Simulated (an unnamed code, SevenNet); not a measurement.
For MoSi2 (P6₂22, No. 180, 9 atoms in the cell; start mp-8938; another space group than a measured phase of this formula), the machine-learned potential SevenNet-0 (trained on PBE and PBE+U data) gives:

| Quantity | Result |
|---|---|
| equilibrium lattice constant a | 4.649 Å |
| c axis length | 6.519 Å |
| formation enthalpy | -0.527 eV/atom |

Question: What does PBE-D4 in the unnamed code (plane waves, PAW) give for the same quantities?

Answer: 
- lattice constant a: 4.566 Å (falls by 1.8 %)
- lattice parameter c: 6.554 Å (goes up by 0.5 %)
- formation enthalpy: -0.600 eV/atom (moves by -0.073 eV/atom)

Changes are worked out from the printed values.

Unless a cell is named, each level is at its own relaxed cell (SevenNet-0 13.56, PBE-D4 13.15 Å³/atom).

Caveats: the relaxation could not lower the start's symmetry, so the cell can be a saddle point above a distorted one (SevenNet-0, PBE-D4). The unnamed code's density-functional and Hartree–Fock values are scalar-relativistic unless marked +SOC, with PAW data made under PBE.

A start named mp-… is a Materials Project structure, which need not be a measured phase.

The unnamed code is a program for electronic structure.
